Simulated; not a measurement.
Start of a relaxation of (AlAs)6/(InP)6 zinc blende (001) superlattice on InP:

```yaml
crystal:
  lattice:
    - [4.21475, 0.00000, 0.00000]
    - [0.00000, 4.21475, 0.00000]
    - [0.00000, 0.00000, 34.56233]
  atoms:
    - { symbol: Al, position: [0.00000, 0.00000, 0.00000] }
    - { symbol: As, position: [0.50000, 0.00000, 0.04025] }
    - { symbol: Al, position: [0.50000, 0.50000, 0.08051] }
    - { symbol: As, position: [0.00000, 0.50000, 0.12076] }
    - { symbol: Al, position: [0.00000, 0.00000, 0.16101] }
    - { symbol: As, position: [0.50000, 0.00000, 0.20127] }
    - { symbol: Al, position: [0.50000, 0.50000, 0.24152] }
    - { symbol: As, position: [0.00000, 0.50000, 0.28177] }
    - { symbol: Al, position: [0.00000, 0.00000, 0.32203] }
    - { symbol: As, position: [0.50000, 0.00000, 0.36228] }
    - { symbol: Al, position: [0.50000, 0.50000, 0.40254] }
    - { symbol: As, position: [0.00000, 0.50000, 0.44279] }
    - { symbol: In, position: [0.00000, 0.00000, 0.48446] }
    - { symbol: P, position: [0.50000, 0.00000, 0.52754] }
    - { symbol: In, position: [0.50000, 0.50000, 0.57062] }
    - { symbol: P, position: [0.00000, 0.50000, 0.61370] }
    - { symbol: In, position: [0.00000, 0.00000, 0.65677] }
    - { symbol: P, position: [0.50000, 0.00000, 0.69985] }
    - { symbol: In, position: [0.50000, 0.50000, 0.74293] }
    - { symbol: P, position: [0.00000, 0.50000, 0.78601] }
    - { symbol: In, position: [0.00000, 0.00000, 0.82909] }
    - { symbol: P, position: [0.50000, 0.00000, 0.87217] }
    - { symbol: In, position: [0.50000, 0.50000, 0.91525] }
    - { symbol: P, position: [0.00000, 0.50000, 0.95833] }
```

These are PBE (plane waves to 420 eV, PAW) values and carry that method's errors. Scalar-relativistic, without spin–orbit coupling. Its k-point mesh 6×6×1, Fermi–Dirac width 0.01 eV.

Held fixed: cell quantities a, b, angles; free forces relaxed under 0.02 eV/Å.

Question: What does it relax into, and how much energy is released?

Answer: The energy falls by 0.202 eV, and the end has space group Pmm2, which the start had and the run cannot lower.

```yaml
crystal:
  lattice:
    - [4.21475, 0.00000, 0.00000]
    - [0.00000, 4.21475, 0.00000]
    - [0.00000, 0.00000, 34.33376]
  atoms:
    - { symbol: Al, position: [0.00000, 0.00000, 0.99902] }
    - { symbol: As, position: [0.50000, 0.00000, 0.03885] }
    - { symbol: Al, position: [0.50000, 0.50000, 0.07879] }
    - { symbol: As, position: [0.00000, 0.50000, 0.11884] }
    - { symbol: Al, position: [0.00000, 0.00000, 0.15884] }
    - { symbol: As, position: [0.50000, 0.00000, 0.19885] }
    - { symbol: Al, position: [0.50000, 0.50000, 0.23887] }
    - { symbol: As, position: [0.00000, 0.50000, 0.27888] }
    - { symbol: Al, position: [0.00000, 0.00000, 0.31891] }
    - { symbol: As, position: [0.50000, 0.00000, 0.35895] }
    - { symbol: Al, position: [0.50000, 0.50000, 0.39904] }
    - { symbol: As, position: [0.00000, 0.50000, 0.43837] }
    - { symbol: In, position: [0.00000, 0.00000, 0.48535] }
    - { symbol: P, position: [0.50000, 0.00000, 0.52873] }
    - { symbol: In, position: [0.50000, 0.50000, 0.57216] }
    - { symbol: P, position: [0.00000, 0.50000, 0.61550] }
    - { symbol: In, position: [0.00000, 0.00000, 0.65887] }
    - { symbol: P, position: [0.50000, 0.00000, 0.70223] }
    - { symbol: In, position: [0.50000, 0.50000, 0.74559] }
    - { symbol: P, position: [0.00000, 0.50000, 0.78896] }
    - { symbol: In, position: [0.00000, 0.00000, 0.83231] }
    - { symbol: P, position: [0.50000, 0.00000, 0.87568] }
    - { symbol: In, position: [0.50000, 0.50000, 0.91901] }
    - { symbol: P, position: [0.00000, 0.50000, 0.96288] }
```
